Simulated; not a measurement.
Reference: SiO₂ (P4_2/mnm), PBEsol, rigid bands (plane waves, PAW, scalar-relativistic); axes and stresses refer to this cell.

```xyz
6
Lattice="4.1945 0.0000 0.0000 0.0000 4.1945 0.0000 0.0000 0.0000 2.6784" Properties=species:S:1:pos:R:3 pbc="T T T"
Si     0.0000     0.0000     0.0000
Si     2.0973     2.0973     1.3392
O      1.2838     1.2838     0.0000
O      0.8135     3.3810     1.3392
O      2.9107     2.9107     0.0000
O      3.3810     0.8135     1.3392
```

The hole mass along x comes out as 1.11 mₑ, the band gap comes out as 5.35 eV and the Seebeck coefficient, p-type 1e19 cm⁻³ is 329 μV/K.

Q: Change: biaxial strain xx = yy = -3 %, z clamped. What happens to hole mass along x, band gap, Seebeck coefficient, p-type 1e19 cm⁻³?

A: hole mass along x moves little, to 1.09 mₑ; band gap increases to 6.26 eV; Seebeck coefficient, p-type 1e19 cm⁻³ falls to 316 μV/K.

Q: Change: hydrostatic pressure 5 GPa. What happens to hole mass along x, band gap, Seebeck coefficient, p-type 1e19 cm⁻³?

A: hole mass along x moves little, to 1.10 mₑ; band gap increases to 5.61 eV; Seebeck coefficient, p-type 1e19 cm⁻³ moves little, to 326 μV/K.

Masses are for dilute carriers at 300 K, harmonic means over directions unless an axis is named. Seebeck coefficients are for the stated density at 300 K, with one relaxation time for all states and whether or not that doping can be reached. Spin-orbit coupling is left out unless a row names it. Stresses and pressures are the targets of the relaxation.  The structure type is held under load, also where the real crystal would transform.

SiO2 (P4_2/mnm) is not the form stable at room temperature and pressure; it is a metastable, high-pressure, high- or low-temperature or hypothetical form.
